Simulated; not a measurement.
# How the elastic constant C11 of cubic perovskite BaHfO₃ moves with the method

No measured value is used here.

```csv
level (code),value (GPa),cell (Å³/atom)
LDA,[?],14.00
PBE,[?],14.88
PBEsol,343,14.37
r²SCAN,340,14.58
HSE06,338,14.55
PBE0,340,14.55
```

Task: Complete the blanks.

Result: 
- LDA, value (GPa): 372
- PBE, value (GPa): 309

Density-functional levels without +SOC have no spin–orbit coupling. LDA, PBE, PBEsol, r²SCAN, HSE06, PBE0: the relaxation could not lower the start's symmetry, so the cell can be a saddle point above a distorted one. Each level is taken at its own relaxed cell. Cutoffs differ between the levels. The program's density-functional and Hartree–Fock values are scalar-relativistic unless marked +SOC, with PAW data made under PBE.
